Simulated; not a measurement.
## MgSe, pressure series

The reference is MgSe in the rock salt structure (space group Fm-3m, No. 225; a = 5.472 Å).

Cell and atoms are relaxed at each pressure.

All numbers come from r2SCAN (PAW, no SOC).

| case | band gap | electron mass | lattice parameter a |
|---|---|---|---|
| base | 2.48 eV | 0.48 mₑ along k, 0.25 mₑ across (at X) | 5.472 Å |
| pressure −2 GPa | 2.42 eV | 0.48 mₑ along k, 0.25 mₑ across (at X) | 5.531 Å |
| pressure −1 GPa | 2.45 eV | 0.48 mₑ along k, 0.25 mₑ across (at X) | 5.501 Å |
| pressure 0.3 GPa | 2.49 eV | 0.48 mₑ along k, 0.25 mₑ across (at X) | 5.464 Å |
| pressure 0.7 GPa | 2.50 eV | 0.48 mₑ along k, 0.25 mₑ across (at X) | 5.453 Å |
| pressure 1.5 GPa | 2.52 eV | 0.47 mₑ along k, 0.25 mₑ across (at X) | 5.433 Å |
| pressure 3 GPa | 2.55 eV | 0.49 mₑ along k, 0.25 mₑ across (at X) | 5.397 Å |
| pressure 5 GPa | 2.59 eV | 0.49 mₑ along k, 0.25 mₑ across (at X) | 5.353 Å |
| pressure 7.5 GPa | 2.64 eV | 0.50 mₑ along k, 0.25 mₑ across (at X) | 5.304 Å |
| pressure 10 GPa | 2.68 eV | 0.50 mₑ along k, 0.25 mₑ across (at X) | 5.260 Å |

Load acts through the strain it causes; cell and atoms are relaxed under it. Effective masses come from finite differences of ±0.01 Å⁻¹, and steps of 0.01 mₑ between neighbouring pressures, such as the dip at 1.5 GPa, are within numerical scatter. Along k means along the line from Γ to the band edge. No phonon test of stability was made. No other phases were tried under pressure.
